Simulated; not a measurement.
# Point defect V_Ru+Rh_Ru in hcp Ru

All values below come from PBE, PAW (plane waves to 420 eV). Set-up: 48-site cell; 4×4×4 shifted k-points; start: the Ru site; Ru 2.66 Å away; finite-size errors of tenths of an eV; the relaxation kept the symmetry of the starting site; relaxed from one start, so a lower configuration may exist; flagged in the runs: a host that isn't quite at rest in this cell.

Neighbours after relaxation, in Å: of the emptied site: Ru 2.62, Rh 2.62, Ru 2.63, Ru 2.63, Ru 2.64, Ru 2.64, Ru 2.71, Ru 2.71 (the shell may go on); of the Rh atom: Ru 2.66, Ru 2.66, Ru 2.66, Ru 2.67, Ru 2.67, Ru 2.69, Ru 2.69, Ru 2.73 (the shell may go on).

Formation energies E_f are those of the neutral cell. Chemical conditions: host crystal and elements as references (Δμ(Ru) = 0.00 eV, Δμ(Rh) = 0.00 eV; Rh taken from its element, since no compound that bounds it was computed at this level; only phases computed here count, gases as isolated molecules at 0 K). Reference phases: Rh: fcc Rh, Ru: hcp Ru.

The name describes the start; the neighbours show where the atoms ended.

```tsv
charge	moment (μB)	largest move off a lattice site (Å)	E_f, host crystal and elements as references (eV)
0	not spin-polarised	0.05	2.66
```

Flagged in the runs: a host that isn't quite at rest in this cell.

All states together cost about 17 core-minutes (a rough figure).
